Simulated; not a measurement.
```
CELL_PARAMETERS angstrom
     -4.09413     2.05070    -6.15062
      4.09656     6.16125     2.05163
      4.09785     2.05214    -6.15262
ATOMIC_POSITIONS crystal
  Au 0.80452 0.20143 0.59819
  Pd 0.75046 0.49969 0.75009
  Au 0.70410 0.79755 0.89723
  Au 0.49154 0.99713 0.50290
  Au 0.45039 0.30017 0.65021
  Au 0.39929 0.59901 0.80243
  Au 0.34766 0.89555 0.95426
  Pd 0.15044 0.10071 0.54979
  Au 0.09920 0.40557 0.69516
  Pd 0.04992 0.69986 0.84905
  Au 0.95133 0.30259 0.14880
  Au 0.90347 0.60045 0.30140
  Au 0.85319 0.89801 0.45139
  Au 0.64832 0.10065 0.04978
  Au 0.59983 0.40215 0.19778
  Au 0.54626 0.70038 0.34928
  Au 0.29953 0.19960 0.10495
  Pd 0.25065 0.50011 0.25012
  Pd 0.19815 0.79988 0.40216
  Au 0.00176 0.99950 0.99505
```

Level of theory: PBE (plane waves to 420 eV, PAW). Spin–orbit coupling is left out. Its k-point mesh 6×6×6, Fermi–Dirac width 0.05 eV.

**Question.** Give the composition and order of this alloy cell, and its volume and bond lengths.

**Answer.** A 20-atom cell of (Au,Pd) started in the face-centred cubic structure, site fractions Au 0.750, Pd 0.250, short-range order -0.02 among the nearest mixed sites of the first mixed sublattice (0 is random, a negative value favours unlike neighbours), space group P1 at the end.
The volume per atom is 17.25 Å³, the Au–Au bonds (within 1.22 times the sum of covalent radii) is 2.912 Å on average, from 2.863 to 2.976 (67) and the Au–Pd bonds (within 1.22 times the sum of covalent radii) is 2.883 Å on average, from 2.853 to 2.922 (46). The Pd–Pd bonds (within 1.22 times the sum of covalent radii) is 2.895 Å on average, from 2.879 to 2.911 (7).
